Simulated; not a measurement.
Consider PbF₂ in the fluorite structure (space group Fm-3m, No. 225; a = 5.899 Å).

Levels (PAW): PBEsol (420 eV, no spin-orbit coupling); r2SCAN (500 eV, no SOC).

The geometry is relaxed with PBEsol.

| Item | Value |
|---|---|
| PBEsol lowest conduction level above the VBM at special points | X 4.31 eV; L 4.93 eV; U 5.23 eV; K 5.23 eV |
| PBEsol pressure | 0.0 kbar |
| PBEsol smallest direct gap | 4.46 eV |

Task: Predict the lowest conduction level above the VBM at special points, pressure and smallest direct gap from r2SCAN.

Result: The lowest conduction level above the VBM at special points becomes X 4.93 eV; L 5.36 eV; U 5.84 eV; K 5.84 eV (PBEsol: X 4.31 eV; L 4.93 eV; U 5.23 eV; K 5.23 eV); the pressure goes from zero to 9.1 kbar; the smallest direct gap rises by 0.61 eV to 5.07 eV.

Single points use the geometry relaxed with PBEsol. Their cutoffs differ, which shifts pressures a little. Spin-orbit coupling, missing from the scalar runs, can matter with Pb. No phonon test of stability was made.
